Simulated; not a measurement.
**Elastic constant C12 of cubic perovskite PbTiO₃ (cubic high-temperature phase) at several levels of theory**

No measured value is used here.

```tsv
level (code)	value (GPa)	cell (Å³/atom)
LDA	135	11.72
PBE	119	12.48
PBEsol	127	12.04
r²SCAN	129	12.19
HSE06	134	12.07
PBE0	135	12.07
```

Density-functional levels without +SOC have no spin–orbit coupling. LDA, PBE, PBEsol, r²SCAN, HSE06, PBE0: the relaxation could not lower the start's symmetry, so the cell can be a saddle point above a distorted one. Each level is taken at its own relaxed cell. Cutoffs differ between the levels. The program's density-functional and Hartree–Fock values are scalar-relativistic unless marked +SOC, with PAW data made under PBE.

The program is a quantum-chemistry and plane-wave code.
